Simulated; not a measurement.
Consider the energy of one form of SiS2 over another. The value is E(A) − E(B), in meV per atom.

A: SiS2 (P3₂21), 9 atoms in the cell; this is a structure built by hand that this text hasn't matched to a measured one, k-point mesh 6×6×6 on the run's own vectors.
```yaml
crystal:
  lattice:
    - [5.65761, 0.00000, 0.00000]
    - [-2.82881, 4.89963, 0.00000]
    - [0.00000, 0.00000, 6.75984]
  atoms:
    - { symbol: Si, position: [0.00000, 0.45165, 0.33333] }
    - { symbol: Si, position: [0.54835, 0.54835, 0.00000] }
    - { symbol: Si, position: [0.45165, 0.00000, 0.66667] }
    - { symbol: S, position: [0.04453, 0.68285, 0.59628] }
    - { symbol: S, position: [0.31715, 0.36168, 0.26295] }
    - { symbol: S, position: [0.63832, 0.95547, 0.92961] }
    - { symbol: S, position: [0.68285, 0.04453, 0.40372] }
    - { symbol: S, position: [0.36168, 0.31715, 0.73705] }
    - { symbol: S, position: [0.95547, 0.63832, 0.07039] }
```

B: SiS2 (Ibam), 6 atoms in the cell, k-point mesh 8×8×8 on the run's own vectors.
```
S2Si
1.0
    0.00000     0.00000     5.52668
    5.42170     0.00000     0.00000
   -2.71085     4.76771    -2.76334
Si S
2 4
Direct
  0.75000   0.00000   0.00000
  0.25000   0.00000   0.00000
  0.11932   0.33618   0.23864
  0.88068   0.66382   0.76136
  0.38068   0.09754   0.76136
  0.61932   0.90246   0.23864
```

Computed with an electronic-structure code (plane waves, PAW), its PAW set soft_1, cutoff 420 eV, 500 eV for r2SCAN. The structures are at rest with PBE+D3(BJ); other levels are single points on them. HSE06 runs on coarser k-point meshes, mended by the PBE difference between the two meshes. Neutral cells; Fermi-Dirac smearing of at most 0.05 eV in the solids, energies taken to zero width. The lattices are those relaxed with PBE+D3(BJ), so at other levels the solids can be strained, which adds to the spread. A dispersion term (D3(BJ), or D4 for r2SCAN) was computed beside these levels and is taken off wherever the name lacks it. Space groups of crystals are read within 0.01 Å. Nuclei at rest; no vibrational terms. The structures are the rest points that the relaxations reached, not proven lowest. No phonons were computed, so the higher form may be unstable once its symmetry is let go.

Question: What is the computed value (PBE)?

Answer: 146 meV/atom for A less B, so SiS2 (Ibam) (B) lies lower.

Question: List the value at the remaining levels and say how far they part.

Answer: 
| Functional | value (meV/atom) | less PBE |
|---|---|---|
| PBE+D3(BJ) | 102 | -44 |
| r2SCAN | 133 | -13 |
| HSE06 | 155 | 9 |

The levels shown span 53 meV/atom, from PBE+D3(BJ) (102) to HSE06 (155).

The program is an electronic-structure code.
